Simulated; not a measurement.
# The dispersion tail between sheets: HfS2 on HfS2

Two rigid sheets, HfS2 (1T) above HfS2 (1T) (upper sheet straight over the lower one, metal over metal), each with the shape of the free sheet, in a cell of 11.34 Å² and 31 Å height. The binding is the energy over the separate sheets in the same cell, negative where they attract. The registry is imposed and needn't be the lowest. All values below come from PBE with D3(BJ) dispersion (plane waves to 420 eV, PAW). All rows share a 12×12×1 k mesh and Fermi-Dirac smearing of 0.05 eV (energies taken to zero smearing), without spin polarisation or spin-orbit coupling. D is the distance between the sheets' middle planes. A pairwise dispersion term between thin sheets far apart falls as D⁻⁴, and each sheet also meets the other's periodic image at 31 Å - D, so the binding should be a line through zero in x = 10⁴·[D⁻⁴ + (31 - D)⁻⁴]. The D3 term is pairwise, without screening or many-body terms, which change the tail of real sheets.

| x (Å⁻⁴) | binding (meV/Å²) | D (Å) |
|---|---|---|
| 3.349 | ? | 7.41 |
| 2.590 | -6.81 | 7.91 |
| 2.037 | -4.93 | 8.41 |
| 1.629 | -3.67 | 8.91 |
| 1.087 | -2.18 | 9.91 |
| 0.767 | -1.42 | 10.91 |

### Question
Using a straight line, estimate the missing binding at x = 3.349 from the other rows, showing the fit.

### Answer
With u = x - 1.6, the rows have u = 0.9900, 0.4370, 0.0290, -0.5130, -0.8330. Means: u 0.022000, binding -3.802. About the means, the sum of products is -6.2833 and the sum of squares of u is 2.1265; the slope is their ratio. Least squares gives binding = -3.737 - 2.9547·u. Residuals (row less fit): -0.148, 0.098, 0.153, 0.041, -0.144; standard error 0.161 (degrees of freedom: 3). The line's value at x = 0 is 0.99 meV/Å², where the pure form has zero; the sheets' thickness and shorter-ranged terms bend the rows away from it. At the withheld row, u = 1.7490, so binding = -3.737 - 2.9547 × 1.7490 = -8.905 meV/Å². The calculation gives -9.56 meV/Å², 0.655 meV/Å² below the prediction (8.0 % of the range of binding in the table). The row lies outside the fitted rows, so this is an extrapolation.

Closer gaps and one wider gap were run too and aren't shown. The withheld row is the closest shown. Only series that bind by over 0.15 meV/Å² in every row, and whose fitted rows scatter about the line by under 4 % of the table's range (standard error), are tabulated.

Each row is one calculation, so residuals can be the form's limits or numerical noise.
